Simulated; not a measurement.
The reference is TiC in the rock salt structure (space group Fm-3m, No. 225; a = 4.329 Å).

The other end (x = 1) is TiOs in the rock salt structure (space group Fm-3m, No. 225; a hypothetical phase, not in the database extracts checked): 16.46 Å³/atom, gap zero; this end may not be an ambient phase.

Level of theory: r2SCAN, no spin-orbit coupling, earlier PAW set.

Os replaces a fraction x of C; each row is one arrangement (x, atoms in the cell, starting space group or random), fully relaxed.

One change was made to it. Results:

The mixing energy comes out as +0.40 eV/atom (to 0.01 eV only: unlike meshes or grids) (against an end that may be hypothetical); the deviation of the volume from the linear (Vegard-type) interpolation comes out as +4.0 %.

Question: Which change produced these results?
A. x(Os) = 0.5, 4 atoms, R-3m
B. x(Os) = 0.75, 8 atoms, I4/mmm
C. x(Os) = 0.5, 8 atoms, I4_1/amd

Answer: C, x(Os) = 0.5, 8 atoms, I4_1/amd. For comparison, the mixing energy in the other runs: x(Os) = 0.5, 4 atoms, R-3m gives -0.35 eV/atom; x(Os) = 0.75, 8 atoms, I4/mmm gives +0.15 eV/atom.

These are small ordered cells, not random alloys; other orderings at the same x differ. With Os present, leaving out spin-orbit coupling can change the band edges. Whether these cells are dynamically stable was not tested. All final runs are without spin polarisation. Under x(Os) = 0.5, 4 atoms, R-3m the cell changed shape so far that it is another structure.
